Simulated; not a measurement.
**Defect calculation: Ta_Al in corundum**

Method: PBE, PAW (plane waves to 420 eV). A 2×2×1 supercell of 120 sites was used; the energies come from a 2×2×2 Γ-centred sampling of its zone. Site at the start: the Al site. Finite-size correction: monopole term and site-potential alignment. Dielectric constants: PBE linear response of the host. Host gap at this level: 5.85 eV. These values are not converged in cell size to better than tenths of an eV. The semilocal functional narrows the gap, so deep levels can fall outside it. Spin–orbit coupling is left out, which matters for these heavy elements. Each state is the lowest found from its start.

Formation energies E_f are given with the Fermi level at the valence-band maximum. Chemical conditions: Al-rich (Δμ(Al) = 0.00 eV, Δμ(Ta) = -0.37 eV, bounded by Ta2Al (P4_2/mnm); only phases computed here count, gases as isolated molecules at 0 K); O-rich (Δμ(Al) = -7.45 eV, Δμ(Ta) = -9.90 eV, bounded by Ta2O5 (C2/c); only phases computed here count, gases as isolated molecules at 0 K). Reference phases: Al: fcc Al, Ta: bcc Ta. Al3Ta, the compound that coexists with aluminium metal, isn't among the phases counted; it would lower Ta's chemical potential, so the Al-rich formation energies are too low. The transition levels don't depend on this.

```
charge         moment (μB)  point group  largest move off a lattice site (Å)  image correction with alignment (eV)  E_f, Al-rich (eV)  E_f, O-rich (eV)  above the lowest spin state (eV)
------  ------------------  -----------  -----------------------------------  ------------------------------------  -----------------  ----------------  --------------------------------
+2      not spin-polarised           C3                                 0.15                                  1.17              -2.10             -0.01                              0.00
+1                     1.0           C1                                 0.16                                  0.40               1.41              3.49                              0.00
0                      2.0            –                                 0.22                                  0.00               5.88              7.97                              0.00
0†      not spin-polarised            –                                 0.20                                  0.00               6.60              8.69                              0.72
−1                     3.0           C3                                 0.25                                 -0.03              11.43             13.51                              0.00
```

† A higher spin state that isn't settled.

Point groups are those of the whole cell at tolerances of 0.03 and 0.1 Å ("near" where only the looser one holds); none is given for unsettled states. These include the neutral state with 2 μB, so the levels (+1/0) and (0/−1) are less certain.

Starting moments that weren't kept: charge −1 began with 1 μB and ended with 3.0.

Transition levels above the valence-band maximum: ε(+2/+1) = 3.50 eV; ε(+1/0) = 4.48 eV; ε(0/−1) = 5.55 eV. On the lower envelope of the bound states, inside the gap: (+2/+1) at 3.50 eV; (+1/0) at 4.48 eV; (0/−1) at 5.55 eV.

Flagged in the runs: a host whose relaxation on this sampling wasn't shown to rest, a strain field that reaches the edge of the cell.

All states together cost about 5 core-hours (a rough figure).
